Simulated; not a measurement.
**By hand: formation energy of BeS (rock salt, Fm-3m) from the elements**

This concerns the formation energy of BeS (rock salt, Fm-3m) from the elements. Reaction: S (Fddd) + Be (hcp) → BeS (rock salt). Negative: the products are lower in energy. The value is per atom of the solid.

BeS (rock salt, Fm-3m), 2 atoms in the cell; this is a structure built by hand, not the stable form: at ambient pressure BeS is zinc blende, which lies lower in energy and so has a more negative formation energy. Conventional cell: a = 4.565 Å, b = 4.565 Å, c = 4.565 Å, α = 90.00°, β = 90.00°, γ = 90.00°.

Method: PAW, neutral cells at 0 K with nuclei at rest, on structures from PBE+D3(BJ). The program runs with its default PAW set. Other levels take these structures. The lattices are those relaxed with PBE+D3(BJ), so at other levels the solids can be strained, which adds to the spread. Larger cells are relaxed from a start prepared with the learned potential CHGNet, on a coarser mesh till forces fall under 0.03 eV/Å, which some starts already meet. A dispersion term (D3(BJ), or D4 for r2SCAN) was computed beside these levels and is taken off wherever the name lacks it.

Total energies of the cells in eV, at zero smearing width. They compare only within one column; the weights balance every element.

| cell | atoms | weight | PBE | RPBE |
|---|---|---|---|---|
| BeS (rock salt) | 2 | +32 | -995.82569 | -1000.11208 |
| S (Fddd) | 32 | −1 | -28864.72933 | -28976.18923 |
| Be (hcp) | 2 | −16 | -185.50520 | -187.31526 |

PBE: 32 × (-995.82569) − (-28864.72933) − 16 × (-185.50520) = -33.610 eV; dividing by 64 atoms gives -0.53 eV/atom.

RPBE: 32 × (-1000.11208) − (-28976.18923) − 16 × (-187.31526) = -30.353 eV; dividing by 64 atoms gives -0.47 eV/atom.

What follows from the PBE value: A formula unit of BeS has 2 atoms, so in the rock-salt structure it forms with -0.5252 × 2 = -1.050 eV, or -101.3 kJ/mol at 96.485 kJ/mol per eV.
